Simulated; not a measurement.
## Sensitivity of a calculation on a (111) slab of AlFe (cut from a parent of space group no. 221; 8 atoms in the cell) to its settings

```
CELL_PARAMETERS angstrom
      4.07003     0.00000     0.00000
      2.03502     3.52475     0.00000
      0.00000     0.00000    15.75000
ATOMIC_POSITIONS crystal
  Al 0.50776 0.87112 0.36961
  Al 0.17442 0.53779 0.47392
  Al 0.84109 0.20445 0.57824
  Al 0.50776 0.87112 0.68254
  Fe 0.17442 0.53779 0.31746
  Fe 0.84109 0.20445 0.42177
  Fe 0.50776 0.87112 0.52608
  Fe 0.17442 0.53779 0.63039
```
Moments meant for the start (each program seeds them in its own way; μB, in the order of the atoms Al Al Al Al Fe Fe Fe Fe): 0.0 0.0 0.0 0.0 4.0 4.0 4.0 4.0.

Base run A: LDA (PW92), PAW files made with PBE run with an electronic-structure code, self-consistent single point.

Its settings: kpoints.mp_grid.grid = 6 6 1; hamiltonian.xc = lda; hamiltonian.pseudopotentials = {kind: paw} (the program's default PAW files); magnetization.spin_polarized = true; scf.occupations.method = cold; scf.occupations.width = 0.05 eV.

The starting cell comes from a database of computed structures (which also holds hypothetical and non-ambient phases and stackings), without a prior relaxation at this level. The slab is cut from that crystal, and its faces are unrelaxed. Its lattice was rescaled in the plane by a random factor within 2.5 % of one. The magnetic order is the one reached from the typed start; others were not searched systematically. The two faces of this cut differ, and no dipole correction was used. In the base run, forces exceed 1 eV/Å.

ΔF is the free energy per atom less that of run A. 

These are the values that this program gave, and no reference: magnetic slabs can end in a higher state.

Run A gave: largest force (eV/Å) 1.227; size of the net moment (μB/atom) 0.82; k-points 7.

Runs:
- B: opposed starting moments (0 0 0 0 4 -4 -4 4 μB)
- C: scf.occupations.method: cold → methfessel_paxton; scf.occupations.width: 0.05 eV → 0.2 eV
- D: scf.convergence.dr2_threshold: default (1e-07 eV) → 0.001 eV
- E: kpoints.mp_grid.grid: 6 6 1 → 3 3 1; kpoints.mp_grid.shift: default → 0.5 0.5 0
- F: scf.occupations.width: 0.05 eV → 0.8 eV
- G: kpoints.mp_grid.grid: 6 6 1 → 4 4 1
- H: crystal.symmetry.detect: default → false
- I: scf.mixing.algorithm: default (the program chose MSR1) → anderson

Problem. What does run F change against A?

Solution. The free energy goes up by 4.6 meV/atom, the largest force goes from 1.227 to 1.156 eV/Å and the size of the net moment goes from 0.82 to 0.90 μB/atom.

```
run  ΔF (meV/atom)  largest force (eV/Å)  size of the net moment (μB/atom)  k-points
---  -------------  --------------------  --------------------------------  --------
A             0.00                 1.227                              0.82         7
B             0.00                 1.227                              0.82         7
C            -0.30                 1.234                              0.81         7
D             0.00                 1.227                              0.82         7
E             -3.4                 1.178                              0.84         4
F              4.6                 1.156                              0.90         7
G              3.5                 1.289                              0.79         4
H             0.00                 1.227                              0.82        20
I             0.00                 1.227                              0.82         7
```

Keys are those of the program.
